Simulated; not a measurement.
The reference is SiO₂ (space group P3_221, No. 154; a = 4.8658 Å, c = 5.3652 Å).

Calculations: unnamed code, LDA, PAW, cutoff 420 eV, without spin-orbit coupling.

One change was made to it. Results:

| quantity | base | after |
|---|---|---|
| volume per atom | 12.22 Å³ | 9.73 Å³ |
| c/a ratio | 1.103 | 1.157 |

**Question.** What was done to the base?
A. pressure 4.5 GPa
B. pressure 30 GPa
C. pressure 15 GPa
D. pressure 0.9 GPa

**Answer.** C, pressure 15 GPa. For comparison, the volume per atom in the other runs: pressure 4.5 GPa gives 11.09 Å³; pressure 0.9 GPa gives 11.93 Å³; pressure 30 GPa gives 8.62 Å³.

Load acts through the strain it causes; cell and atoms are relaxed under it. No phonon test of stability was made. No other phases were tried under pressure.
